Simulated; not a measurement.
# BeTe: strain along the normal

BeTe (zinc blende, F-43m, 22.627 Å³/atom at rest) under an equal strain ε in the (001) plane with the normal axis free, as in a coherent film. r2SCAN in a plane-wave DFT program (PAW, default set), 500 eV, 10×10×10 Γ-centred mesh, Fermi-Dirac smearing 0.05 eV; ions are relaxed within the symmetry of each cell.

Here s stands for strain and y for normal strain.

| strain (%) | normal strain (%) |
|---|---|
| -1.50 | 1.13 |
| -1.00 | 0.76 |
| -0.50 | 0.38 |
| 0.00 | 0.00 |
| 0.50 | -0.37 |
| 1.00 | -0.75 |
| 1.50 | -1.14 |
| 3.00 | ? |

Using a straight line, estimate the missing y at s = 3.00 from the other rows, showing the fit.

Means: s 0, y 0.001. About the means, the sum of products is -5.2900 and the sum of squares of s is 7.0000; the slope is their ratio. Least squares gives y = 0.001 - 0.7557·s. Residuals (row less fit): -0.005, 0.003, 0.001, -0.001, 0.007, 0.005, -0.007; standard error 0.006 (degrees of freedom: 5). The slope, -0.76 ± 0.00, is the elastic response of the normal axis, −2C12/C11 for this plane. At the withheld row, y = 0.001 - 0.7557 × 3.0 = -2.266%. The calculation gives -2.32%, 0.054% below the prediction (1.6 % of the range of y in the table). The row lies outside the fitted rows, so this is an extrapolation. The fitted rows stay within 0.01% of the line, somewhat more than rounding alone would give.

One order more, fitted to all 13 runs of the series, follows each within 0.01, so the miss is the next term of a smooth law. Rows are the converged runs of the series near zero and its far end; series whose fitted rows scatter by over a few per cent of the range, as at a crossing or softening among them, aren't shown in this form. Most that stay on the fit to the last digits aren't either.
